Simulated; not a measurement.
**Short convergence ladders for a (001) slab of Ba(GaH)2 (cut from a parent of space group no. 164; 10 atoms in the cell)**

```yaml
crystal:
  lattice:
    - [4.51261, 0.00000, 0.00000]
    - [-2.25631, 3.90804, 0.00000]
    - [0.00000, 0.00000, 23.62131]
  atoms:
    - { symbol: Ba, position: [0.00000, 0.00000, 0.39490] }
    - { symbol: Ga, position: [0.33333, 0.66667, 0.49345] }
    - { symbol: Ga, position: [0.66667, 0.33333, 0.29634] }
    - { symbol: H, position: [0.33333, 0.66667, 0.42284] }
    - { symbol: H, position: [0.66667, 0.33333, 0.36696] }
    - { symbol: Ba, position: [0.00000, 0.00000, 0.60511] }
    - { symbol: Ga, position: [0.33333, 0.66667, 0.70366] }
    - { symbol: Ga, position: [0.66667, 0.33333, 0.50655] }
    - { symbol: H, position: [0.33333, 0.66667, 0.63304] }
    - { symbol: H, position: [0.66667, 0.33333, 0.57717] }
```

Base method: LDA (PW92), default PAW files made with PBE (plane waves).

Base settings: basis.ecutwfc = 420 eV; kpoints.mp_grid.grid = 8 8 1; hamiltonian.xc = lda; hamiltonian.pseudopotentials = {kind: paw} (the program's default PAW files); scf.occupations.method = fermi_dirac; scf.occupations.width = 0.1 eV.

The count of work is k-points × plane waves × bands × iterations; it is no time. Core times come from one kind of shared machine, to one figure; runs under 30 s give none.

**The k-point mesh**

Only quantities that move along the ladder and can be compared are tabulated.

```tsv
kpoints.mp_grid.grid	free energy less the last step's (meV/atom)	largest difference of a force vector from the last step's (eV/Å)	count of work / last	core time / last (rough)
2 2 1	60.62	0.718	0.043	–
3 3 1	45.72	0.291	0.065	–
4 4 1	7.17	0.122	0.077	–
5 5 1	1.34	0.077	0.096	–
6 6 1	0.49	0.039	0.13	–
7 7 1	1.05	0.018	0.15	–
8 8 1	0.11	0.013	0.19	–
9 9 1	0.00	0.009	0.23	–
10 10 1	0.10	0.004	0.27	–
12 12 1	0.00	0.002	0.37	–
14 14 1	0.01	0.001	0.46	0.5
16 16 1	0.00	0.000	0.58	0.6
19 19 1	0.00	0.000	0.77	0.8
22 22 1	0.00	0.000	1.0	1
```

Coarsest kpoints.mp_grid.grid that holds the free energy within 5 meV/atom of the last step, with all finer ones: 5 5 1, at 0.096 of the last step's count of work; the step before is off by 7.2 meV/atom.

Coarsest kpoints.mp_grid.grid that holds the forces within 0.005 eV/Å of the last step, with all finer ones: 10 10 1, at 0.27 of the last step's count of work; the step before is off by 0.009 eV/Å.

**The depth of the slab**

On a (001) slab of Ba(GaH)2 (cut from a parent of space group no. 164; 5 atoms in the cell), and deeper slabs.

Surface energy = (E_slab − N e_bulk)/2A, with e_bulk from the bulk crystal on its finest mesh (375 k-points); errors per atom of slab and bulk, whose meshes differ, grow with N. The bulk cell stands at -3.3 GPa at this level, so the slab is strained in the plane.

The mesh stays at the base's, so the ladder's end is converged at best in this setting alone.

Only quantities that move along the ladder and can be compared are tabulated.

```csv
atoms,unrelaxed surface energy (J/m²),count of work / last,core time / last (rough)
5,1.928,0.064,–
10,1.990,0.16,–
15,1.989,0.29,–
20,1.990,0.46,0.4
25,1.991,0.74,0.7
30,1.993,1.0,1
```

Smallest size that holds the unrelaxed surface energy within 0.01 J/m² of the last step, with all finer ones: 10, at 0.16 of the last step's count of work; the step before is off by 0.065 J/m².

On the base run: the starting cell comes from a database of computed structures (which also holds hypothetical and non-ambient phases and stackings), without a prior relaxation at this level. The slab is cut from that crystal through the Ga–Ga bonds of its buckled GaH layers, so both faces end in Ga with broken bonds, and the surface energy is that of this cut. The faces are unrelaxed. Its lattice was rescaled by up to half a per cent. In the base run, forces exceed 1 eV/Å.

Keys are those of the program.
